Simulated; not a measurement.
Consider this model of amorphous Si$_{30}$N$_{41}$Al.

```
AlN41Si30
1.0
    9.29723    -0.05376    -0.07514
   -0.05376     9.32735    -0.26277
   -0.07514    -0.26277     9.33913
Si N Al
30 41 1
Direct
  0.58327   0.43717   0.30388
  0.60530   0.71213   0.19738
  0.16429   0.45603   0.71482
  0.06700   0.36425   0.30696
  0.77504   0.66792   0.46503
  0.33077   0.51690   0.99077
  0.59440   0.08332   0.50909
  0.33087   0.25600   0.20194
  0.84068   0.71612   0.00908
  0.31165   0.82742   0.08323
  0.64172   0.44512   0.00001
  0.35096   0.93533   0.75636
  0.08556   0.05478   0.21412
  0.37641   0.30214   0.50812
  0.54213   0.01885   0.18826
  0.19024   0.13906   0.67448
  0.30975   0.61407   0.28488
  0.81795   0.24730   0.11741
  0.39889   0.21319   0.95036
  0.84127   0.97732   0.04863
  0.41967   0.68459   0.83412
  0.93053   0.12930   0.48118
  0.89566   0.83678   0.31021
  0.78738   0.34096   0.49917
  0.97269   0.43978   0.98466
  0.11686   0.64306   0.46335
  0.30732   0.92467   0.40211
  0.68005   0.86345   0.73954
  0.91719   0.26571   0.77626
  0.62566   0.23048   0.73713
  0.78362   0.86305   0.90067
  0.07349   0.58407   0.62649
  0.30241   0.83010   0.89801
  0.71275   0.78922   0.34222
  0.95304   0.69815   0.40664
  0.82114   0.32119   0.94325
  0.26783   0.98808   0.58380
  0.22636   0.93412   0.21709
  0.30402   0.10995   0.82158
  0.27140   0.74424   0.41990
  0.95053   0.60634   0.91541
  0.99748   0.12806   0.66477
  0.70515   0.49001   0.44127
  0.43348   0.33156   0.34437
  0.48109   0.00832   0.37624
  0.17379   0.21188   0.28010
  0.96424   0.39428   0.16010
  0.64852   0.03840   0.68581
  0.29211   0.54477   0.81102
  0.51519   0.23810   0.59035
  0.98559   0.99724   0.36369
  0.30733   0.35077   0.04801
  0.65936   0.35417   0.16018
  0.71194   0.07541   0.13637
  0.18556   0.50014   0.35762
  0.77724   0.73380   0.64192
  0.77517   0.33517   0.68360
  0.26082   0.64826   0.11023
  0.97103   0.10940   0.07570
  0.55023   0.29255   0.88910
  0.42001   0.12456   0.10697
  0.91946   0.83490   0.13128
  0.22883   0.30985   0.60662
  0.50001   0.84417   0.12899
  0.74759   0.15905   0.44572
  0.72587   0.61175   0.09113
  0.49280   0.58953   0.27278
  0.06685   0.36166   0.83631
  0.49776   0.80772   0.72509
  0.96028   0.31107   0.44192
  0.50620   0.57247   0.95248
  0.93376   0.66429   0.73506
```

Methods: PBE, scalar-relativistic without spin-orbit coupling; r2SCAN, scalar-relativistic without spin-orbit coupling; HSE06, scalar-relativistic without spin-orbit coupling. Neutral PBE cell, which sets geometry, pressure and energy: sampling: a 2×2×2 Γ-centred mesh; Fermi-Dirac width 0.02 eV; no spin polarisation. Exact exchange is cut at the faces of this 9 Å cell, which leaves hybrid gaps a finite-size error.

A CHGNet melt-quench gave the starting glass, which DFT then relaxed. N atoms were pushed apart under 1.9 Å during the dynamics, to hinder bonds among them. The hot cell started wider than the set density and was brought back towards it in steps. It is the lowest in DFT energy of 2 quenches. It is a model cell: composition and starting density were chosen by hand, and all elements were melted together. No dispersion term was used. Its density started from a set value of 2.96 and ended at 2.96 g/cm³. The simulated quench (nominally 380 K/ps over its main leg) is rapid and tends to freeze in more defects than a deposited or slowly cooled glass has. A cell of this size samples the disorder only roughly. The volume was held where the preparation left it and the shape relaxed.

Give the pressure, the energy against reference phases and the spacing of the highest filled and lowest empty levels.


```json
{
 "Pressure on a 2×2×2 Γ-centred mesh": "4.27 GPa",
 "Largest force and stress component on that mesh (the relaxation ran on the zone centre alone)": "0.14 eV/Å and 4.3 GPa",
 "Energy relative to beta Si3N4 + wurtzite AlN (lowest mix at this level among the phases computed, not always the ambient ones)": "0.356 eV/atom",
 "Level gap on a 2×2×2 Γ-centred mesh (PBE)": "2.05 eV",
 "Level gap at the zone centre (PBE)": "2.07 eV",
 "Level gap at the zone centre (r2SCAN)": "2.45 eV",
 "Level gap at the zone centre (HSE06)": "3.40 eV",
 "Distance between the nearest levels spread over more than a fifth of the atoms or a third of the atoms of their main element (six at least) (PBE, zone centre)": "3.20 eV"
}
```

At PBE and the zone centre, how localised are the states just below and above the Fermi level (participation number: the atoms over which a state spreads)?

The highest filled state is spread over 4.6 atoms' worth, largest on N71, with weights by element (charge in smoothed Voronoi cells) N 0.88, Si 0.11, Al 0.00. The lowest empty state is spread over 31.2 atoms' worth, largest on Si14, with weights by element (charge in smoothed Voronoi cells) N 0.50, Si 0.47, Al 0.03.

At PBE the levels at the filled edge of the gap are localised (band-tail or defect states), and the nearest spread-out levels lie 3.2 eV apart at the zone centre.

Neighbours within Si-Si 2.60 Å, Si-N 2.20 Å, Si-Al 2.55 Å, N-N 1.70 Å, N-Al 2.30 Å, Al-Al 2.66 Å count as bonded. Two cations that share two anions don't count as bonded, nor two that share one unless they lie closer than Si-Si 2.38 Å, Si-Al 2.48 Å, Al-Al 2.59 Å.

Added carriers, by PBE, scalar-relativistic without spin-orbit coupling on the zone centre alone. Charged cells keep the cell fixed and stand in a uniform background, with no image correction, at a width of 0.01 eV; where the count is odd the moment is locked at 1 μB, unless the neutral cell bore moments. Each starts from the undistorted neutral geometry alone. PBE's self-interaction favours spread-out carriers, so it can miss traps that a hybrid finds.

What happens at PBE when the cell takes an extra electron and the atoms relax?

Relaxation lowers the charged cell by 1.18 eV. The largest moves are Si14 0.54 Å, Si16 0.08 Å, N49 0.08 Å, Si8 0.07 Å. The level that holds the added charge spreads over 4.7 atoms' worth, most on Si14 (weight 0.43): a localised (trapped) carrier, which neighbours of that atom can share. No bond crosses its cut-off with a change of over 0.15 Å (metal-metal contacts aside). Made neutral again at that geometry, the cell lies +0.86 eV from the neutral start (a closed shell was imposed there, with levels 0.22 eV apart, so this is an upper bound).

What happens at PBE when the cell takes a hole and the atoms relax?

Relaxation lowers the charged cell by 0.60 eV. The largest moves are N66 0.21 Å, Si11 0.16 Å, N71 0.15 Å, N32 0.10 Å. The level that was emptied spreads over 3.9 atoms' worth, most on N71 (weight 0.41): a localised (trapped) carrier, which neighbours of that atom can share. No bond crosses its cut-off with a change of over 0.15 Å (metal-metal contacts aside). Made neutral again at that geometry, the cell lies +0.85 eV from the neutral start (a closed shell was imposed there, with levels 0.51 eV apart, so this is an upper bound).

A PBE run started with 1 μB on atoms that lack a bond or may hold spare charge lost its moments; other starts weren't tried.
